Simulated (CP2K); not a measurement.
**CP2K run on a (001) slab of KCl (cut from a parent of space group no. 225; 4 atoms in the cell): self-consistent single point**

Method of the run: PBE, GPW, DZVP-MOLOPT-SR-GTH basis, GTH-PBE potentials (GTH_POTENTIALS) (CP2K 2026.2).

Input:

```
&GLOBAL
  PROJECT bulk
  RUN_TYPE ENERGY_FORCE
  PRINT_LEVEL MEDIUM
&END GLOBAL
&FORCE_EVAL
  METHOD Quickstep
  STRESS_TENSOR ANALYTICAL
  &DFT
    BASIS_SET_FILE_NAME BASIS_MOLOPT
    POTENTIAL_FILE_NAME GTH_POTENTIALS
    &QS
      METHOD GPW
      EPS_DEFAULT 1E-10
    &END QS
    &MGRID
      CUTOFF 500
      REL_CUTOFF 40
      NGRIDS 5
    &END MGRID
    &SCF
      SCF_GUESS ATOMIC
      EPS_SCF 1E-6
      MAX_SCF 100
      ADDED_MOS 6
      &DIAGONALIZATION
        ALGORITHM STANDARD
      &END DIAGONALIZATION
      &MIXING
        METHOD BROYDEN_MIXING
        ALPHA 0.2
        NBUFFER 12
      &END MIXING
      &SMEAR ON
        METHOD FERMI_DIRAC
        ELECTRONIC_TEMPERATURE [K] 232.09
      &END SMEAR
    &END SCF
    &KPOINTS
      SCHEME MONKHORST-PACK 4 4 1
      GAMMA_CENTERED T
    &END KPOINTS
    &XC
      &XC_FUNCTIONAL PBE
      &END XC_FUNCTIONAL
    &END XC
    &PRINT
      &MO
        EIGENVALUES T
        OCCUPATION_NUMBERS T
        NDIGITS 8
        FILENAME mo
        &EACH
          QS_SCF 0
        &END EACH
        ADD_LAST NUMERIC
      &END MO
      &MULLIKEN ON
      &END MULLIKEN
    &END PRINT
  &END DFT
  &SUBSYS
    &CELL
      ABC 4.43435900 6.27113064 17.13549600
      ALPHA_BETA_GAMMA 90.00000000 90.00000000 135.00000000
      PERIODIC XYZ
    &END CELL
    &COORD
      SCALED
      Cl       0.00000000     0.50000000     0.59149100
      Cl       0.00000000     0.00000000     0.40850900
      K        0.00000000     0.00000000     0.59149100
      K        0.00000000     0.50000000     0.40850900
    &END COORD
    &KIND Cl
      BASIS_SET DZVP-MOLOPT-SR-GTH-q7
      POTENTIAL GTH-PBE-q7
    &END KIND
    &KIND K
      BASIS_SET DZVP-MOLOPT-SR-GTH-q9
      POTENTIAL GTH-PBE-q9
    &END KIND
  &END SUBSYS
  &PRINT
    &FORCES ON
    &END FORCES
    &STRESS_TENSOR ON
    &END STRESS_TENSOR
  &END PRINT
&END FORCE_EVAL
```

Output, abridged:

```
 GLOBAL| Method name                                                        CP2K
 GLOBAL| Project name                                                       bulk
 GLOBAL| Run type                                                   ENERGY_FORCE

 CELL| Volume [angstrom^3]:                                           336.944507
 CELL| Vector a [angstrom]:       4.434     0.000     0.000   |a| =     4.434359
 CELL| Vector b [angstrom]:      -4.434     4.434     0.000   |b| =     6.271131
 CELL| Vector c [angstrom]:       0.000     0.000    17.135   |c| =    17.135496
 CELL| Angle (b,c), alpha [degree]:                                    90.000000
 CELL| Angle (a,c), beta  [degree]:                                    90.000000
 CELL| Angle (a,b), gamma [degree]:                                   135.000000
 CELL| Numerically orthorhombic:                                              NO
 CELL| Periodicity                                                           XYZ

 DFT| Spin restricted Kohn-Sham (RKS) calculation                            RKS
 DFT| Multiplicity                                                             1
 DFT| Number of spin states                                                    1
 DFT| Charge                                                                   0
 DFT| XC density smoothing                                                  NONE
 DFT| XC derivatives                                                          PW

 QS| Method:                                                                 GPW
 QS| Density plane wave grid type                        NON-SPHERICAL FULLSPACE
 QS| Number of grid levels:                                                    5
 QS| Density cutoff [a.u.]:                                                250.0
 QS| Multi grid cutoff [a.u.]: 1) grid level                               250.0
   [... lines left out ...]
 BRILLOUIN| Wavefunction type                                            COMPLEX
 BRILLOUIN| List of Kpoints [2 Pi/Bohr]                                       10
 BRILLOUIN| Number           Weight            X              Y              Z
 BRILLOUIN|     1           0.12500       -0.25000       -0.25000        0.00000
 BRILLOUIN|     2           0.12500       -0.25000        0.00000        0.00000
 BRILLOUIN|     3           0.12500       -0.25000        0.25000        0.00000
   [... 7 lines left out ...]
 *******************************************************************************

 Extrapolation method: initial_guess

 Re-scaling the density matrix to get the right number of electrons
                  # Electrons              Trace(P)               Scaling factor
                           32                32.000                        1.000

 Number of electrons:                                                         32
 Number of occupied orbitals:                                                 16
 Number of molecular orbitals:                                                22

 Number of orbital functions:                                                 54
 Number of independent orbital functions:                                     54
 SCF WAVEFUNCTION OPTIMIZATION

  Step     Update method      Time    Convergence         Total energy    Change
     1 NoMix/Diag. 0.20E+00      -     2.01715458       -86.6177700223 -8.66E+01
     2 Broy./Diag. 0.20E+00      -     0.03955543       -85.5072710467  1.11E+00
     3 Broy./Diag. 0.20E+00      -     0.08124306       -86.1954763163 -6.88E-01
     4 Broy./Diag. 0.20E+00      -     0.00673337       -86.6693595009 -4.74E-01
     5 Broy./Diag. 0.20E+00      -     0.00989518       -86.6387670330  3.06E-02
     6 Broy./Diag. 0.20E+00      -     0.00117383       -86.7007264836 -6.20E-02
     7 Broy./Diag. 0.20E+00      -     0.00452092       -86.7091010637 -8.37E-03
   [... 7 lines left out ...]
    15 Broy./Diag. 0.20E+00      -     0.00004295       -86.7347692680 -7.02E-04
    16 Broy./Diag. 0.20E+00      -     0.00008511       -86.7349554028 -1.86E-04
    17 Broy./Diag. 0.20E+00      -     0.00000491       -86.7350225889 -6.72E-05
    18 Broy./Diag. 0.20E+00      -     0.00000851       -86.7349550797  6.75E-05
    19 Broy./Diag. 0.20E+00      -     0.00000034       -86.7349495494  5.53E-06
  *** SCF run converged in    19 steps ***

  Electronic density on regular grids:        -32.0000000002       -0.0000000002
  Core density on regular grids:               31.9999999977       -0.0000000023
  Total charge density on r-space grids:       -0.0000000026
  Total charge density g-space grids:          -0.0000000026

  Overlap energy of the core charge distribution:               0.00000000000000
  Self energy of the core charge distribution:               -181.67592626315252
  Core Hamiltonian energy:                                     42.63519551031350
  Hartree energy:                                              66.94305762889704
  Exchange-correlation energy:                                -14.63727642543538
  Electronic entropic energy:                                  -0.00000000000000
  Fermi energy:                                                -0.05131880518449

  Total energy:                                               -86.73494954937735
  Total energy (extrapolated to T->0):                        -86.73494954937735

                     Mulliken Population Analysis

 #  Atom  Element  Kind  Atomic population                           Net charge
       1     Cl       1          7.583025                             -0.583025
       2     Cl       1          7.583025                             -0.583025
       3     K        2          8.416975                              0.583025
       4     K        2          8.416975                              0.583025
 # Total charge                             32.000000                  0.000000

 ENERGY| Total FORCE_EVAL ( QS ) energy [hartree]            -86.734960873940523

 FORCES| Atomic forces [hartree/bohr]
 FORCES|   Atom     x               y               z               |f|
 FORCES|      1  4.95264007E-12 -1.58451880E-12  1.47480372E-03   1.47480372E-03
 FORCES|      2 -4.95526458E-12  1.59971335E-12 -1.47480372E-03   1.47480372E-03
 FORCES|      3  7.30423954E-12 -5.62167304E-12 -2.04191273E-04   2.04191273E-04
 FORCES|      4 -7.34246931E-12  5.92004020E-12  2.04191273E-04   2.04191273E-04
 FORCES| Sum    -4.08542744E-14  3.13561712E-13 -2.72021988E-14
 FORCES| Total atomic force                                       3.17379864E-13

 STRESS| Analytical stress tensor [bar]
 STRESS|                        x                   y                   z
 STRESS|      x        1.17724001134E+02  -2.13539657013E-01   1.20480712155E-06
 STRESS|      y       -2.13539657013E-01   1.12879035765E+02  -1.78678904289E-06
 STRESS|      z        1.20480712155E-06  -1.78678904289E-06   9.80173389009E+02
 STRESS| 1/3 Trace                                             4.03592141969E+02
```

The run converged in 19 iterations.

The starting cell has typed, rounded lattice constants, without a prior relaxation at this level. The slab is cut from that crystal, and its faces are unrelaxed. Its lattice was rescaled by up to half a per cent. Spin polarisation is off, though cut faces can carry moments; a gap of a slab can lie between surface states. Values carry the incompleteness of an atom-centred basis.

Cost on one core of a shared machine: roughly 50 s.
